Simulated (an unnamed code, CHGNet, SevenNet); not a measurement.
# SiS2 (I-42d, No. 122; start mp-7583; the high-pressure form, not the orthorhombic chain structure stable at ambient pressure; relaxed here at zero pressure): properties by level of theory

| level (code) | equilibrium lattice constant a (Å) | c axis length (Å) |
|---|---|---|
| CHGNet 0.3.0 (CHGNet) | 5.622 | [?] |
| CHGNet-r²SCAN (CHGNet) | 5.536 | [?] |
| SevenNet-l3i5 (SevenNet) | 5.678 | [?] |
| PBE (unnamed code) | [?] | 8.718 |
| PBE-D3(BJ) (unnamed code) | 5.396 | 8.766 |

Q: What belongs in the gaps?

A: 
- CHGNet 0.3.0 (CHGNet), c axis length (Å): 8.851
- CHGNet-r²SCAN (CHGNet), c axis length (Å): 8.879
- SevenNet-l3i5 (SevenNet), c axis length (Å): 8.674
- PBE (unnamed code), equilibrium lattice constant a (Å): 5.652

Caveats: the relaxation could not lower the start's symmetry, so the cell can be a saddle point above a distorted one (CHGNet 0.3.0, CHGNet-r²SCAN, SevenNet-l3i5, PBE, PBE-D3(BJ)). The unnamed code's density-functional and Hartree–Fock values are scalar-relativistic unless marked +SOC, with PAW data made under PBE.

Computed values are for the static lattice.

A start named mp-… is a Materials Project structure.
